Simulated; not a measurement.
# Cd(Se,Te): Cd27Se25Te2

A 54-atom cell of Cd(Se,Te) started in the zinc blende structure, site fractions Se 0.926, Te 0.074, short-range order +0.01 among the nearest mixed sites (0 is random, a negative value favours unlike neighbours), space group Cm at the end.

The mixing enthalpy is taken against the end members in the zinc blende type (which need not be the stable form of CdSe), relaxed in the same cell and mesh.

Method: PBE (plane waves to 420 eV, PAW). No spin–orbit coupling; with elements this heavy it can move edges by tenths of an eV. Its k-point mesh 2×2×2 shifted by 0.5, 0.5, 0.5, Fermi–Dirac width 0.01 eV.

- volume per atom: 30.19 Å³
- Cd–Se bonds (within 1.22 times the sum of covalent radii): 2.688 Å on average, from 2.667 to 2.696 (100)
- Cd–Te bonds (within 1.22 times the sum of covalent radii): 2.816 Å on average, from 2.809 to 2.822 (8)
- mixing enthalpy per site of the mixed sublattice: 7 meV
- departure of the mean lattice parameter from Vegard's line: under 0.15 %, inside the noise of the relaxations
- PBE gap over the mesh and listed points off it: 0.40 eV

```yaml
crystal:
  lattice:
    - [-0.00785, 9.33823, 9.33823]
    - [9.33579, -0.00761, 9.33799]
    - [9.33579, 9.33799, -0.00761]
  atoms:
    - { symbol: Cd, position: [0.99984, 0.00011, 0.00011] }
    - { symbol: Cd, position: [0.00062, 0.00001, 0.33267] }
    - { symbol: Cd, position: [0.00030, 0.99988, 0.66675] }
    - { symbol: Cd, position: [0.00062, 0.33267, 0.00001] }
    - { symbol: Cd, position: [0.01170, 0.32916, 0.32916] }
    - { symbol: Cd, position: [0.00012, 0.33256, 0.66707] }
    - { symbol: Cd, position: [0.00030, 0.66675, 0.99988] }
    - { symbol: Cd, position: [0.00012, 0.66707, 0.33256] }
    - { symbol: Cd, position: [0.99981, 0.66689, 0.66689] }
    - { symbol: Cd, position: [0.33312, 0.00031, 0.00031] }
    - { symbol: Cd, position: [0.33328, 0.00057, 0.33283] }
    - { symbol: Cd, position: [0.33298, 0.99988, 0.66675] }
    - { symbol: Cd, position: [0.33328, 0.33283, 0.00057] }
    - { symbol: Cd, position: [0.32993, 0.32921, 0.32921] }
    - { symbol: Cd, position: [0.32920, 0.32901, 0.67876] }
    - { symbol: Cd, position: [0.33298, 0.66675, 0.99988] }
    - { symbol: Cd, position: [0.32920, 0.67876, 0.32901] }
    - { symbol: Cd, position: [0.33263, 0.66731, 0.66731] }
    - { symbol: Cd, position: [0.66616, 0.00032, 0.00032] }
    - { symbol: Cd, position: [0.66663, 0.00001, 0.33269] }
    - { symbol: Cd, position: [0.66650, 0.99960, 0.66730] }
    - { symbol: Cd, position: [0.66663, 0.33269, 0.00001] }
    - { symbol: Cd, position: [0.67494, 0.32509, 0.32509] }
    - { symbol: Cd, position: [0.66289, 0.32900, 0.67877] }
    - { symbol: Cd, position: [0.66650, 0.66730, 0.99960] }
    - { symbol: Cd, position: [0.66289, 0.67877, 0.32900] }
    - { symbol: Cd, position: [0.66629, 0.66689, 0.66689] }
    - { symbol: Se, position: [0.08350, 0.08328, 0.08328] }
    - { symbol: Se, position: [0.08503, 0.08093, 0.41700] }
    - { symbol: Se, position: [0.08334, 0.08311, 0.75027] }
    - { symbol: Se, position: [0.08503, 0.41700, 0.08093] }
    - { symbol: Se, position: [0.08268, 0.41739, 0.41739] }
    - { symbol: Se, position: [0.08090, 0.41714, 0.75161] }
    - { symbol: Se, position: [0.08334, 0.75027, 0.08311] }
    - { symbol: Se, position: [0.08090, 0.75161, 0.41714] }
    - { symbol: Se, position: [0.08314, 0.75013, 0.75013] }
    - { symbol: Se, position: [0.41659, 0.08345, 0.08345] }
    - { symbol: Se, position: [0.41712, 0.08098, 0.41700] }
    - { symbol: Se, position: [0.41693, 0.08076, 0.75186] }
    - { symbol: Se, position: [0.41712, 0.41700, 0.08098] }
    - { symbol: Te, position: [0.41450, 0.41721, 0.41721] }
    - { symbol: Se, position: [0.41455, 0.41755, 0.75339] }
    - { symbol: Se, position: [0.41693, 0.75186, 0.08076] }
    - { symbol: Se, position: [0.41455, 0.75339, 0.41755] }
    - { symbol: Se, position: [0.41666, 0.75012, 0.75012] }
    - { symbol: Se, position: [0.75002, 0.08329, 0.08329] }
    - { symbol: Se, position: [0.75224, 0.07805, 0.41759] }
    - { symbol: Se, position: [0.75051, 0.08076, 0.75187] }
    - { symbol: Se, position: [0.75224, 0.41759, 0.07805] }
    - { symbol: Te, position: [0.75134, 0.41723, 0.41723] }
    - { symbol: Se, position: [0.75040, 0.41713, 0.75160] }
    - { symbol: Se, position: [0.75051, 0.75187, 0.08076] }
    - { symbol: Se, position: [0.75040, 0.75160, 0.41713] }
    - { symbol: Se, position: [0.75008, 0.74994, 0.74994] }
```
